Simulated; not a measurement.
**Thickness series in As**

Take As in the A7 type structure (space group R-3m, No. 166; layered) as the base.

```xyz
2
Lattice="1.8920 1.0924 3.3688 -1.8920 1.0924 3.3688 0.0000 -2.1847 3.3688" Properties=species:S:1:pos:R:3 pbc="T T T"
As     0.0000     0.0000     2.3277
As     0.0000     0.0000     7.7788
```

Free-standing slabs (2 atom(s) a layer) normal to the stacking axis with 15 Å of vacuum; in-plane cell relaxed.

The values are results of PBE-D3(BJ), PAW, 420 eV (no spin-orbit coupling), earlier PAW set, not measurements.

Notes on the quantities. excess energy per area of both faces: slab less bulk energy over the cell's area: twice a surface energy; uncertain by up to 0.1 J/m².

```csv
case,band gap,in-plane lattice parameter a,shortest interatomic distance,excess energy per area of both faces,thickness between the outermost nuclei
base,zero,3.784 Å,2.535 Å,–,–
1 layer,1.53 eV,3.570 Å,2.491 Å,0.61 J/m²,1.40 Å
2 layers,0.13 eV,3.672 Å,2.511 Å,0.78 J/m²,4.92 Å
3 layers,zero,3.706 Å,2.510 Å,0.8 J/m²,8.36 Å
4 layers,zero,3.723 Å,2.515 Å,0.8 J/m²,11.74 Å
```

The excess energy carries the mismatch between the slab's and the bulk's meshes. Stability against distortions was not tested. The zero or small gap of As can change with the level of theory.
